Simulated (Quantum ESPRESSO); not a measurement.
Output of a Quantum ESPRESSO run (abridged):

```
     Message from routine setup:
     using ibrav=0 with symmetry is DISCOURAGED, use correct ibrav instead
     G-vector sticks info
     --------------------
     sticks:   dense  smooth     PW     G-vecs:    dense   smooth      PW
     Sum         933     465    145                21247     7497    1365

     bravais-lattice index     =            0
     lattice parameter (alat)  =       6.0318  a.u.
     unit-cell volume          =     219.4567 (a.u.)^3
     number of atoms/cell      =            2
     number of atomic types    =            2
     number of electrons       =        28.00
     number of Kohn-Sham states=           18
     kinetic-energy cutoff     =      40.0000  Ry
     charge density cutoff     =     320.0000  Ry
     scf convergence threshold =      1.0E-09
     mixing beta               =       0.5000
     number of iterations used =            8  plain     mixing
     Exchange-correlation= SLA  PZ   NOGX NOGC
                           (   1   1   0   0   0   0   0)

     crystal axes: (cart. coord. in units of alat)
               a(1) = (   1.000000   0.000000   0.000000 )
               a(2) = (   0.000000   1.000000   0.000000 )
               a(3) = (   0.000000   0.000000   1.000000 )

     reciprocal axes: (cart. coord. in units 2 pi/alat)
               b(1) = (  1.000000  0.000000  0.000000 )
               b(2) = (  0.000000  1.000000  0.000000 )
               b(3) = (  0.000000  0.000000  1.000000 )

     ./hf_lda_v1.uspp.F.UPF
     Pseudo is Ultrasoft + core correction, Zval = 12.0
     Using radial grid of  921 points,  8 beta functions with:
     Q(r) pseudized with  6 coefficients,  rinner =    1.200   1.200   1.200
                                                       1.200   1.200   1.200
                                                       1.200

     ./ru_lda_v1.2.uspp.F.UPF
     Pseudo is Ultrasoft + core correction, Zval = 16.0
     Using radial grid of  967 points,  6 beta functions with:
     Q(r) pseudized with  8 coefficients,  rinner =    1.300   1.300   1.300
                                                       1.300   1.300

     atomic species   valence    mass     pseudopotential
     Hf               12.00   178.49000     Hf( 1.00)
     Ru               16.00   101.07000     Ru( 1.00)

     48 Sym. Ops., with inversion, found

   Cartesian axes

     site n.     atom                  positions (alat units)
         1        Hf     tau(   1) = (   0.0000000   0.0000000   0.0000000  )
         2        Ru     tau(   2) = (   0.5000000   0.5000000   0.5000000  )

     number of k points=   120  Fermi-Dirac smearing, width (Ry)=  0.0037

     Number of k-points >= 100: set verbosity='high' to print them.

     Dense  grid:    21247 G-vectors     FFT dimensions: (  36,  36,  36)

     Smooth grid:     7497 G-vectors     FFT dimensions: (  25,  25,  25)

     Initial potential from superposition of free atoms

     starting charge      25.0000, renormalised to      28.0000

     negative rho (up, down):  2.001E-01 0.000E+00

     Self-consistent Calculation

     iteration #  1     ecut=    40.00 Ry     beta= 0.50
     Davidson diagonalization with overlap
     ethr =  1.00E-02,  avg # of iterations =  2.0

     negative rho (up, down):  1.881E-01 0.000E+00

     total energy              =    -350.36668618 Ry
     estimated scf accuracy    <       7.56525495 Ry

     iteration #  2     ecut=    40.00 Ry     beta= 0.50
     Davidson diagonalization with overlap
     ethr =  1.00E-02,  avg # of iterations =  3.4

     negative rho (up, down):  1.846E-01 0.000E+00

     total energy              =    -352.09595131 Ry
     estimated scf accuracy    <       8.12900315 Ry

     iteration #  3     ecut=    40.00 Ry     beta= 0.50
     Davidson diagonalization with overlap
     ethr =  1.00E-02,  avg # of iterations =  2.3

     negative rho (up, down):  1.835E-01 0.000E+00

     total energy              =    -353.06609027 Ry
     estimated scf accuracy    <       0.15516698 Ry

   [... 10 blocks of this kind left out ...]

     iteration # 14     ecut=    40.00 Ry     beta= 0.50
     Davidson diagonalization with overlap
     ethr =  3.81E-11,  avg # of iterations =  2.2

     negative rho (up, down):  1.856E-01 0.000E+00

     total energy              =    -353.13340247 Ry
     estimated scf accuracy    <          1.8E-09 Ry

     iteration # 15     ecut=    40.00 Ry     beta= 0.50
     Davidson diagonalization with overlap
     ethr =  6.27E-12,  avg # of iterations =  2.0

     negative rho (up, down):  1.856E-01 0.000E+00

     End of self-consistent calculation

     Number of k-points >= 100: set verbosity='high' to print the bands.

     the Fermi energy is    20.0376 ev

!    total energy              =    -353.13340247 Ry
     estimated scf accuracy    <          3.5E-10 Ry
     smearing contrib. (-TS)   =      -0.00032555 Ry
     internal energy E=F+TS    =    -353.13307692 Ry

     The total energy is F=E-TS. E is the sum of the following terms:
     one-electron contribution =     -58.49261035 Ry
     hartree contribution      =      45.80367366 Ry
     xc contribution           =    -101.23637321 Ry
     ewald contribution        =    -239.20776701 Ry

     convergence has been achieved in  15 iterations

     negative rho (up, down):  1.856E-01 0.000E+00

     Forces acting on atoms (cartesian axes, Ry/au):

     atom    1 type  1   force =     0.00000000    0.00000000    0.00000000
     atom    2 type  2   force =     0.00000000    0.00000000    0.00000000

     Total force =     0.000000     Total SCF correction =     0.000000

     negative rho (up, down):  1.856E-01 0.000E+00
          total   stress  (Ry/bohr**3)                   (kbar)     P=      -28.28
  -0.00019224   0.00000000   0.00000000          -28.28        0.00        0.00
   0.00000000  -0.00019224   0.00000000            0.00      -28.28        0.00
   0.00000000   0.00000000  -0.00019224            0.00        0.00      -28.28

   JOB DONE.
```

**Question.** What input produced this log?

**Answer.** Other spellings and defaults could give the same log, and not every line can be read from it. The input that was run (DFT, LDA (PZ), plane waves, GBRV 1.5 ultrasoft (LDA) pseudopotentials):

```fortran
&CONTROL
   calculation = 'scf',
   prefix = 'run',
   outdir = './out',
   pseudo_dir = './',
   tprnfor = .true.,
   tstress = .true.,
/
&SYSTEM
   ibrav = 0,
   nat = 2,
   ntyp = 2,
   ecutwfc = 40,
   ecutrho = 320,
   occupations = 'smearing',
   smearing = 'fd',
   degauss = 0.0036749,
/
&ELECTRONS
   conv_thr = 1.0d-9,
   mixing_beta = 0.5,
/
ATOMIC_SPECIES
Hf   178.4900  hf_lda_v1.uspp.F.UPF
Ru   101.0700  ru_lda_v1.2.uspp.F.UPF
ATOMIC_POSITIONS {crystal}
Hf    0.0000000000    0.0000000000    0.0000000000
Ru    0.5000000000    0.5000000000    0.5000000000
K_POINTS {automatic}
14 14 14  0 0 0
CELL_PARAMETERS {angstrom}
   3.1919110000     0.0000000000     0.0000000000
   0.0000000000     3.1919110000     0.0000000000
   0.0000000000     0.0000000000     3.1919110000
```

The starting cell comes from a database of computed structures (which also holds hypothetical and non-ambient phases and stackings), without a prior relaxation at this level. Its lattice was rescaled by a random factor within 2.5 % of one. Spin polarisation is off.
